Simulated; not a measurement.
The reference is SnSe in the GeS type structure (space group Pnma, No. 62; a = 11.493 Å, b = 4.169 Å, c = 4.385 Å; layered, stacked along the Cartesian x axis). Axes: x, y, z lie along a, b, c of the conventional cell.

Method: PBE-D3(BJ), PAW, cutoff 420 eV, no spin-orbit coupling.

Before the change:

| Item | Value |
|---|---|
| Shortest interatomic distance | 276.6 pm |

Now apply this change: strain tensor (xx, yy, zz, yz, xz, xy) = (+0.96, −0.88, −0.57, +0.68, −1.53, +1.83) %, atoms relaxed at fixed cell.

Task: How does this affect the energy relative to the base?

Result: The energy rises by 4.9 meV/atom.

Task: Predict the new largest internal atomic displacement.

Result: The largest internal atomic displacement amounts to 0.075 Å.

Task: Estimate the effect on the stress.

Result: The stress (xx, yy, zz, yz, xz, xy; compression positive) is (-0.23, 0.89, 0.45, -0.64, 0.51, -0.53) GPa.

Task: What does the calculation give for the shortest interatomic distance after the change?

Result: The shortest interatomic distance stays essentially unchanged (276.6 pm against 276.7 pm).

Stability against distortions was not tested. The D3 term's C6 switches between coordination references near this geometry, which can add small steps to energies.
